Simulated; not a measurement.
Subject: the energy of one form of HfO2 over another. The value is E(A) − E(B), in meV per atom.

A: HfO2 (Pca2₁), 12 atoms in the cell, k-point mesh 8×8×8 on the run's own vectors.
```
CELL_PARAMETERS angstrom
      0.00000     5.06906     0.00000
      0.00000     0.00000     5.10114
      5.29359     0.00000     0.00000
ATOMIC_POSITIONS crystal
  Hf 0.26630 0.24000 0.03260
  Hf 0.73370 0.74000 0.96740
  Hf 0.26630 0.74000 0.46740
  Hf 0.73370 0.24000 0.53260
  O  0.06761 0.38315 0.36541
  O  0.93239 0.88315 0.63459
  O  0.06761 0.88315 0.13459
  O  0.93239 0.38315 0.86541
  O  0.46279 0.48984 0.72923
  O  0.53721 0.98984 0.27077
  O  0.46279 0.98984 0.77077
  O  0.53721 0.48984 0.22923
```

B: HfO2 (P2₁/c), 12 atoms in the cell, k-point mesh 8×8×8 on the run's own vectors.
```yaml
crystal:
  lattice:
    - [5.16079, 0.00000, -0.00470]
    - [0.00000, 5.21227, 0.00000]
    - [-0.89243, 0.00000, 5.27670]
  atoms:
    - { symbol: Hf, position: [0.27575, 0.95714, 0.70842] }
    - { symbol: Hf, position: [0.72425, 0.45714, 0.79158] }
    - { symbol: Hf, position: [0.27575, 0.54286, 0.20842] }
    - { symbol: Hf, position: [0.72425, 0.04286, 0.29158] }
    - { symbol: O, position: [0.93284, 0.32870, 0.15159] }
    - { symbol: O, position: [0.06716, 0.82870, 0.34841] }
    - { symbol: O, position: [0.06716, 0.67130, 0.84841] }
    - { symbol: O, position: [0.93284, 0.17130, 0.65159] }
    - { symbol: O, position: [0.44914, 0.25721, 0.47673] }
    - { symbol: O, position: [0.55086, 0.75721, 0.02327] }
    - { symbol: O, position: [0.55086, 0.74279, 0.52327] }
    - { symbol: O, position: [0.44914, 0.24279, 0.97673] }
```

Computed with an electronic-structure code (plane waves, PAW), the program's default PAW set, cutoff 420 eV. The structures are at rest with PBE; other levels are single points on them. HSE06 runs on coarser k-point meshes, mended by the PBE difference between the two meshes. Neutral cells; Fermi-Dirac smearing of at most 0.05 eV in the solids, energies taken to zero width. The lattices are those relaxed with PBE, so at other levels the solids can be strained, which adds to the spread. A dispersion term (D3(BJ), or D4 for r2SCAN) was computed beside these levels and is taken off wherever the name lacks it. No zero-point or thermal terms. The structures are the rest points that the relaxations reached, not proven lowest. The runs are scalar-relativistic, without spin-orbit coupling.

Task: What value does HSE06 give?

Result: 24 meV/atom for A less B, so HfO2 (P2₁/c) (B) lies lower.

Task: What do the other levels give, and how wide is the spread?

Result: 
```
Functional  value (meV/atom)  less HSE06
----------  ----------------  ----------
PBE                       27           3
```

The levels span 3 meV/atom, from HSE06 (24) to PBE (27).

The program is a quantum-chemistry and plane-wave code.
